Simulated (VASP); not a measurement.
# Li: energy against volume

Li (bcc, Im-3m, 20.145 Å³/atom and stress up to 0.04 GPa in the relaxed cell, cube axes along x, y and z) under an equal strain ε along all three axes. PBE in VASP (plane waves, PAW), 600 eV, 18×18×18 Γ-centred mesh, Methfessel-Paxton smearing 0.10 eV. Against the start cell, which lies near the measured one, the relaxed cell differs by -5.2 % in volume; the values below rest on it.

Here V stands for volume and E for E less E0.

| volume (Å³/atom) | E less E0 (meV/atom) | pressure (GPa) |
|---|---|---|
| 18.3857 | ? | ? |
| 18.9602 | 4.17 | 0.90 |
| 19.2519 | 2.48 | 0.64 |
| 19.5466 | 1.23 | 0.40 |
| 19.8443 | 0.41 | 0.18 |
| 20.1449 | 0.00 | -0.04 |
| 20.4486 | -0.01 | -0.25 |
| 20.7553 | 0.37 | -0.44 |
| 21.0651 | 1.11 | -0.62 |
| 21.3780 | 2.21 | -0.79 |

Fit E of the 9 rows that show it with the third-order Birch-Murnaghan form, a cubic in V^(-2/3). With u = V^(-2/3) - 0.135, the rows have u = 0.005639, 0.004214, 0.002812, 0.001430, 0.000069, -0.001271, -0.002592, -0.003893, -0.005176. Least squares gives E = -0.008 + 137.6·u + 108270·u² - 221612·u³. Residuals (row less fit): -0.001, 0.002, 0.000, 0.000, -0.002, -0.002, 0.003, 0.000, -0.001; standard error 0.002 (degrees of freedom: 5). Its minimum lies at u = -0.000634, so V0 = (0.134366)^(-3/2) = 20.30. There d²E/du² = 217400 and d³E/du³ = -1330000, so B0 = (4/9) × 20.30^(-7/3) × 217400 × 0.160218 = 13.8 GPa (the last factor turns the table's units into GPa), and B0' = 4 + (2/3) × 0.134366 × (-1330000)/217400 = 3.5. B0' rests on the cubic coefficient alone and has a standard error of 0.1 from these residuals.

Problem. Estimate the missing E (V = 18.3857); what did the run itself give?

Solution. u = 0.008553, so E = -0.008 + 137.6 × 0.008553 + 108270 × 0.008553² - 221612 × 0.008553³ = 8.951 meV/atom. The calculation gives 8.94 meV/atom, 0.011 meV/atom below the prediction (0.1 % of the range of E in the table). The row lies outside the fitted rows, so this is an extrapolation. The scatter of the fitted rows lies at the last printed digit.

In a metal these values are sensitive to mesh and smearing; energies are taken to zero smearing, stresses follow the free energy. The printed pressures lie below -dE/dV of the energies throughout, as the Pulay stress of a finite plane-wave basis can make them, so they pass zero at a smaller volume than V0 and the relaxed cell lies slightly below the energy minimum's volume. Other structures, which can take over under pressure, weren't tried. The same form fitted to the pressure column gives B0' = 3.4; series where the two differ by over 0.4 aren't shown. Rows are the converged runs of the series near zero and its far end, less any whose ions stayed unrelaxed beside relaxed ones; series whose fitted rows scatter by over a few per cent of the range, as at a crossing or softening among them, aren't shown in this form.
